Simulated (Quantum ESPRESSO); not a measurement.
A self-consistent single point of a (111) slab of BaF2 (cut from a parent of space group no. 225; 6 atoms in the cell) with Quantum ESPRESSO.

Computed with PBE, PseudoDojo standard norm-conserving (PBE) pseudopotentials (plane waves; Quantum ESPRESSO 7.5).

The change in words: vacuum of 10 angstrom (first run: 14 Å); tstress: true → default; tefield: default → true; dipfield: default → true; edir: default → 3; emaxpos: default → 0.97; eopreg: default → 0.05; and 1 further keys. Reference geometry:
```xyz
6
Lattice="4.3709 0.0000 0.0000 2.1855 3.7853 0.0000 0.0000 0.0000 19.3532" Properties=species:S:1:pos:R:3 pbc="T T T"
Ba     0.0000     0.0000     7.8922
Ba     2.1855     1.2618    11.4610
F      4.3709     2.5235     7.0000
F      2.1855     1.2618     8.7844
F      0.0000     0.0000    10.5688
F      4.3709     2.5235    12.3532
```

Reference input (self-consistent single point, DFT, PBE, plane waves, PseudoDojo standard norm-conserving (PBE) pseudopotentials): ecutwfc = 85 Ry; occupations = smearing; smearing = fd; degauss = 0.000734986 Ry; mixing_mode = local-TF; potentials = {Ba: Ba.upf, F: F.upf}; K_POINTS = automatic 3 3 1 0 0 0; conv_thr = 1e-08 Ry; mixing_beta = 0.2. This run's input differs from it in these lines:

```diff
@@ -7,3 +7,4 @@
     tprnfor = .true.,
-    tstress = .true.,
+    tefield = .true.,
+    dipfield = .true.,
 /
@@ -17,2 +18,6 @@
     degauss = 0.000734986,
+    edir = 3,
+    emaxpos = 0.970,
+    eopreg = 0.05,
+    eamp = 0.0,
 /
@@ -29,10 +34,10 @@
    2.18545497     3.78531905     0.00000000
-   0.00000000     0.00000000    19.35318500
+   0.00000000     0.00000000    15.35316800
 ATOMIC_POSITIONS {alat}
-Ba    0.00000000    0.00000000    1.80561719
-Ba    0.50000000    0.28867514    2.62210730
-F     1.00000000    0.57735027    1.60149909
-F     0.50000000    0.28867514    2.00973972
-F     0.00000000    0.00000000    2.41798477
-F     1.00000000    0.57735027    2.82622540
+Ba    0.00000000    0.00000000    1.34804365
+Ba    0.50000000    0.28867514    2.16453570
+F     1.00000000    0.57735027    1.14392767
+F     0.50000000    0.28867514    1.55216666
+F     0.00000000    0.00000000    1.96041269
+F     1.00000000    0.57735027    2.36865168
 K_POINTS {automatic}
```

Log, with long lists cut:

```
     Self-consistent Calculation

     iteration #  1     ecut=    85.00 Ry     beta= 0.20

---- Real-time Memory Report at c_bands before calling an iterative solver
           201 MiB given to the printing process from OS
           171 MiB allocation reported by mallinfo(arena+hblkhd)
------------------

     Adding external electric field

     Computed dipole along edir(3) :
        Elec. dipole          0.0510 Ry au,          0.1297 Debye
        Ion. dipole           0.0510 Ry au,          0.1297 Debye
        Dipole                0.0011 Ry au,          0.0028 Debye
        Dipole field          0.0000 Ry au,

   [... lines left out ...]

---- Real-time Memory Report at c_bands before calling an iterative solver
           370 MiB given to the printing process from OS
           284 MiB allocation reported by mallinfo(arena+hblkhd)
------------------

     Adding external electric field

     Computed dipole along edir(3) :
        Elec. dipole          0.0510 Ry au,          0.1297 Debye
        Ion. dipole           0.0510 Ry au,          0.1297 Debye
        Dipole                0.0000 Ry au,          0.0001 Debye
        Dipole field          0.0000 Ry au,

        Potential amp.       -0.0000 Ry
        Total length         27.5626 bohr
     End of self-consistent calculation

     the Fermi energy is    -1.4275 ev

!    total energy              =    -310.23318061 Ry
     estimated scf accuracy    <          9.8E-09 Ry
     smearing contrib. (-TS)   =       0.00000000 Ry
     internal energy E=F+TS    =    -310.23318061 Ry

     electric field correction =       0.00000000 Ry

     convergence has been achieved in  25 iterations

     Forces acting on atoms (cartesian axes, Ry/au):

     atom    1 type  1   force =     0.00000032    0.00000004   -0.01001215
     atom    2 type  1   force =    -0.00000055    0.00000012    0.01001662
     atom    3 type  2   force =    -0.00000032    0.00000003    0.00537367
     atom    4 type  2   force =     0.00000017    0.00000000    0.00691810
     atom    5 type  2   force =     0.00000043   -0.00000024   -0.00692671
     atom    6 type  2   force =    -0.00000005    0.00000004   -0.00536952

     Total force =     0.018818     Total SCF correction =     0.000251

   JOB DONE.
```

The run converged in 25 iterations. Against the reference run the free energy stays essentially unchanged (within 1 meV/atom), the largest force stays at 0.258 eV/Å and the gap on the mesh goes from 6.269 to 6.227 eV.

The starting cell has typed, rounded lattice constants, without a prior relaxation at this level. The slab is cut from that crystal, and its faces are unrelaxed. Its lattice was rescaled by up to half a per cent. Spin polarisation is off, though cut faces can carry moments; a gap of a slab can lie between surface states.

Cost on one core of a shared machine: roughly 3 min.
